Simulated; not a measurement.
# Thickness series in PbSe

Start from PbSe in the rock salt structure (space group Fm-3m, No. 225; a = 6.218 Å). Axes: x, y, z lie along the cube axes.

Free-standing slabs (2 atom(s) a layer) normal to the z axis with 15 Å of vacuum; in-plane cell held at bulk.

Computed with PBE, no SOC, earlier PAW set.

Candidates:
(a) 3 layers
(b) 7 layers
(c) 1 layer
(d) 5 layers

Base values:

```
Quantity   Result
--------  -------
Band gap  0.44 eV
```

Question: Order them by band gap, highest first.

Answer: (a) 3 layers (0.81 eV), (d) 5 layers (0.78 eV), (b) 7 layers (0.72 eV), (c) 1 layer (0.60 eV)

With Pb present, leaving out spin-orbit coupling can change the band edges. Semilocal Kohn–Sham gaps tend to fall short of experiment. No phonon test of stability was made.
